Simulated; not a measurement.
An input (r2SCAN, no spin-orbit coupling):

Input:
```yaml
crystal:
  lattice:
    - [0, 2.4818523719, 2.4818523719]
    - [2.4818523719, 0, 2.4818523719]
    - [2.4818523719, 2.4818523719, 0]
  atoms:
    - { symbol: Zr, position: [0, 0, 0] }
    - { symbol: O, position: [0.25, 0.25, 0.25] }
    - { symbol: O, position: [0.75, 0.75, 0.75] }
basis: { ecutwfc: 500, ecutrho_ratio: 4, xc_grid: 4, fft_grid_basis: typed }
kpoints: { mp_grid: { grid: [11, 11, 11] } }
hamiltonian:
  xc: r2scan
  dispersion: none
  pseudopotentials: { kind: paw }
scf: { occupations: { method: fermi_dirac, width: 0.05 } }
relax: { f_tol: 0.01, max_steps: 60, cell: { stress_tol: 0.02, p_target: 30 } }
output: { forces: true, stress: true }
checkpoint: { write: state.ck, write_every: 1000 }
```

Question: Which symmetry and how many k-points will the program report, and about how many plane waves at Γ?

Answer: Space group Fm-3m (ITA 225) with 48 operations, k-points 56 of 1331, and 749 plane waves at Γ.

Load acts through the strain it causes; cell and atoms are relaxed under it. Whether these cells are dynamically stable was not tested. Competing high-pressure phases were not computed. The cell was made from ZrO₂ in the fluorite structure (space group Fm-3m, No. 225) by this change: pressure 30 GPa. This is not the structure that ZrO2 has at room temperature and ambient pressure.
